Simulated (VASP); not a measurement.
**HgS: stress against strain**

HgS (zinc blende, F-43m, 26.994 Å³/atom and stress up to 0.10 GPa in the relaxed cell, cube axes along x, y and z) under an equal strain ε along x and y, with z held. PBE in VASP (plane waves, PAW), 480 eV, 10×10×10 Γ-centred mesh, Methfessel-Paxton smearing 0.10 eV; ions are relaxed, or left where forces stay under 0.02 eV/Å, within the symmetry of each cell. Against the start cell, which lies near the measured one, the relaxed cell differs by 7.9 % in volume; the values below rest on it. Stress is positive for a compressed cell.

Here s stands for strain and y for stress xx.

| strain (%) | stress xx (GPa) |
|---|---|
| -1.50 | 1.75 |
| -1.00 | 1.16 |
| -0.50 | 0.59 |
| 0.00 | 0.10 |
| 0.50 | -0.48 |
| 1.00 | -0.98 |
| 1.50 | -1.46 |
| 3.00 | ? |

**Question.** Fit y against s with a straight line, and predict the withheld value at s = 3.00.

**Answer.** Means: s 0, y 0.097. About the means, the sum of products is -7.4900 and the sum of squares of s is 7.0000; the slope is their ratio. Least squares gives y = 0.097 - 1.0700·s. Residuals (row less fit): 0.048, -0.007, -0.042, 0.003, -0.042, -0.007, 0.048; standard error 0.041 (degrees of freedom: 5). The slope gives the elastic constants C11 + C12 = 107 ± 2 GPa (± standard error of the fit, which holds the terms cut off). At the withheld row, y = 0.097 - 1.0700 × 3.0 = -3.113 GPa. The calculation gives -2.74 GPa, 0.373 GPa above the prediction (8.3 % of the range of y in the table). The row lies outside the fitted rows, so this is an extrapolation. From the scatter of the fitted rows alone, a prediction at this place has a standard error of 0.063 GPa, so the miss is 5.9 times that.

A polynomial of degree 2 through the 12 other runs of the series gives -2.74 there, so most of the miss is curvature that the fit leaves out. This level leaves no gap over 0.05 eV at strain -1.50, -1.00, -0.50, 0.00, 0.50, 1.00, 1.50 %. Spin-orbit coupling is left out, which can shift these values for the heavy elements here. HgS is here metacinnabar; cinnabar is the stable form. Rows are the converged runs of the series near zero and its far end, less any whose ions stayed unrelaxed beside relaxed ones; series whose fitted rows scatter by over a few per cent of the range, as at a crossing or softening among them, aren't shown in this form. Most that stay on the fit to the last digits aren't either.
